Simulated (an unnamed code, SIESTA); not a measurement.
**One structure in several programs: a (001) slab of Bi (cut from a parent of space group no. 166; 6 atoms in the cell)**

Self-consistent single point.

```xyz
6
Lattice="4.4817 0.0000 0.0000 -2.2409 3.8813 0.0000 0.0000 0.0000 25.5038" Properties=species:S:1:pos:R:3 pbc="T T T"
Bi     2.2409     1.2938     8.0000
Bi     0.0000     0.0000     9.5971
Bi     0.0000     2.5875    11.9533
Bi     2.2409     1.2938    13.5505
Bi     0.0000     0.0000    15.9067
Bi     0.0000     2.5875    17.5038
```

Shared settings, as the unnamed code writes them: kpoints.mp_grid.grid = 5 5 1; magnetization.spin_orbit = true; scf.occupations.method = fermi_dirac; scf.occupations.width = 0.1 eV. Potentials and cutoffs stand in the table.

```tsv
code	model	largest force (eV/Å)	cutoff
SIESTA	GGA PBE with spin-orbit coupling, numerical atomic orbitals DZP, PseudoDojo PBE fully relativistic norm-conserving potentials (rewritten from UPF to PSML)	0.648	grid 350 Ry
unnamed code	PBE with spin-orbit coupling, PAW files	0.435	default
```

Size of the force on each atom (eV/Å): Sizes of forces hide their directions.

```
code      Bi1    Bi2    Bi3    Bi4    Bi5    Bi6
------  -----  -----  -----  -----  -----  -----
SIESTA  0.648  0.400  0.319  0.319  0.400  0.648
unnamed  0.435  0.101  0.128  0.128  0.101  0.435
```

The spread over the programs that give each value: largest force within 0.213 eV/Å.

SIESTA uses small atom-centred bases, whose incompleteness enters pressures, forces and empty levels differently from a plane-wave cutoff.

The starting cell has typed, rounded lattice constants, without a prior relaxation at this level. The slab is cut from that crystal, and its faces are unrelaxed. Its lattice was rescaled in the plane by a random factor within 2.5 % of one.

Left out of this page: Elk (with a known weakness of the program).

Keys are those of the unnamed code.
